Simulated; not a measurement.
Data:

```xyz
3
Lattice="3.1874 0.0000 0.0000 -1.5937 2.7604 0.0000 0.0000 0.0000 19.0384" Properties=species:S:1:pos:R:3 pbc="T T T"
W      1.5937     0.9201     9.5192
S      0.0000     1.8403     7.9481
S      0.0000     1.8403    11.0903
```

These are HSE06, rigid bands (plane waves, PAW, scalar-relativistic) values and carry that method's errors. Geometry: cell and atoms relaxed with PBE.

Predict the electron conductivity mass (n e² τ/σ) at 300 K, by direction if it differs.

0.29 mₑ in the plane of the sheet, the same along x and y; there is no transport across the vacuum.

And the band gap?

2.28 eV at this level.

Rigid bands, one relaxation time for all states, no polarons. Spin-orbit coupling is left out; where it splits the top of the valence band it changes the hole mass and lowers the gap by about half of the splitting. Geometry: cell and atoms relaxed with PBE.
